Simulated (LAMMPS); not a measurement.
Liquid films of Al at 930 K.

Potentials compared:
- EAM-type AlCu.adp: classical MD, pair style adp, file AlCu.adp (LAMMPS); Apostol and Mishin, Phys Rev B 83, 054116 (2011)
- EAM-type AlCu.eam.alloy: classical MD, pair style eam/alloy, file AlCu.eam.alloy (LAMMPS); Cai and Ye, Phys Rev B, 54, 8398-8410 (1996)
- EAM-type Al_jnp.eam: classical MD, pair style eam, file Al_jnp.eam (LAMMPS); Jacobsen, Norskov and Puska, Phys Rev B, 35, 7423 (1987)
- EAM-type Al_mm.eam.fs: classical MD, pair style eam/fs, file Al_mm.eam.fs (LAMMPS)
- EAM-type Al_zhou.eam.alloy: classical MD, pair style eam/alloy, file Al_zhou.eam.alloy (LAMMPS); Zhou et al, Acta Mater, 49, 4005 (2001)
- EAM-type NiAlH_jea.eam.alloy: classical MD, pair style eam/alloy, file NiAlH_jea.eam.alloy (LAMMPS); Moody and Baskes, Modell Sim Mater Sci Eng, 3, 289-307 (1995)
- MEAM MoCoNiVFeAlCr_2nn.meam: classical MD, pair style meam, file MoCoNiVFeAlCr_2nn.meam (LAMMPS); Wang, J., Kwon, H., Kim, H.S. et al. A neural network model for high entropy alloy design. npj Comput Mater 9, 60 (2023).
- MEAM library.meam-Al: classical MD, pair style meam, file library.meam (library.meam-Al) (LAMMPS); Baskes, Phys Rev B, 46, 2727-2742 (1992)

```tsv
potential	surface tension	excess energy	rough cost (ms per atom and simulated ps)
EAM-type AlCu.adp	0.74 ± 0.02 N/m	0.89 J/m²	1 to 3
EAM-type AlCu.eam.alloy	0.312 ± 0.009 N/m	0.50 J/m²	1 to 3
EAM-type Al_jnp.eam	0.62 ± 0.01 N/m	0.89 J/m²	1 to 3
EAM-type Al_mm.eam.fs	0.30 ± 0.02 N/m	0.40 J/m²	1 to 3
EAM-type Al_zhou.eam.alloy	0.773 ± 0.008 N/m	0.83 J/m²	1 to 3
EAM-type NiAlH_jea.eam.alloy	1.090 ± 0.007 N/m	1.1 J/m²	0.3 to 1
MEAM MoCoNiVFeAlCr_2nn.meam	0.46 ± 0.02 N/m	0.61 J/m²	3 to 10
MEAM library.meam-Al	1.10 ± 0.06 N/m	-0.076 J/m²	1 to 3
```

Costs are rough: whole-run CPU time with set-up and analysis, from shared machines, in bands a factor of about three wide.

Caution (row EAM-type AlCu.adp): this liquid lies under the melting point of about 1050 K that EAM-type AlCu.adp gives, so it is undercooled.

Caution (row EAM-type Al_jnp.eam): this liquid lies under the melting point of about 1050 K that EAM-type Al_jnp.eam gives, so it is undercooled.

Caution: the potential EAM-type NiAlH_jea.eam.alloy is made for Ni, Ni3Al and hydrogen in them.

Caution: the potential MEAM library.meam-Al is a first-neighbour MEAM set with a 4 Å cutoff, used here without a parameter file and away from the static properties it was fitted to.

The ± values are statistical; the model's systematic error is not in them.
